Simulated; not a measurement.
# Do energy and pressure agree? Two volumes of LaB₆ (P4mm, 7 atoms in the cell)

```xyz
7
Lattice="4.1475 0.0000 0.0000 0.0000 4.1475 0.0000 0.0000 0.0000 4.1475" Properties=species:S:1:pos:R:3 pbc="T T T"
La     0.0000     0.0000     0.0500
B      3.3222     2.0738     2.0738
B      2.0738     0.8254     2.0738
B      2.0738     3.3222     2.0738
B      0.8254     2.0738     2.0738
B      2.0738     2.0738     3.3222
B      2.0738     2.0738     0.8254
```

Computed with PBE, PAW files (plane waves).

Settings: basis.ecutwfc = 1010 eV; kpoints.mp_grid.grid = 8 8 8; hamiltonian.xc = pbe; hamiltonian.pseudopotentials = {kind: paw} (the program's default PAW files); scf.occupations.method = fermi_dirac; scf.occupations.width = 0.1 eV. This cutoff ends a ladder whose last two steps agree within 1 meV/atom.

The second cell is the first with its lattice scaled by 0.98, at the same fractional positions.

The starting cell has typed, rounded lattice constants, without a prior relaxation at this level. Its lattice was rescaled by up to half a per cent. One atom was moved a little off its site on purpose. The program's pressure includes its estimate of the finite-basis (Pulay) stress.

| cell | volume (Å³/atom) | pressure (GPa) | F less the first cell's (meV/atom) |
|---|---|---|---|
| first | 10.1922 | 0.82 | 0.00 |
| second | 9.5928 | 12.97 | ? |

Task: Estimate the energy of the second cell from the pressures, and the bulk modulus between the two volumes.

Result: With P = −dF/dV, the trapezoid gives ΔF ≈ −(P₁ + P₂)/2 · ΔV = −(6.895 GPa) · (-0.5994 Å³) = 25.80 meV/atom (1 eV/Å³ = 160.22 GPa). The modulus at fixed fractional positions is B = −ΔP/Δln V = 200 GPa, a mean over the interval; zero pressure lies outside it, so this is not the modulus at equilibrium. P(V) is curved, so the trapezoid lies high by about |ΔV|³·B·(1 + B′)/(12·V̄²) = 1.15 meV/atom for an assumed B′ = 4, which leaves 24.65 meV/atom. The runs gave 24.75 meV/atom, a miss of 0.10 meV/atom. Cases were kept where this miss is small, so the page shows the method and is no test of it.

Left out of this page: 15 runs of the series outside the window shown, repeating another row's setting, or not comparable.

Keys are those of the program.
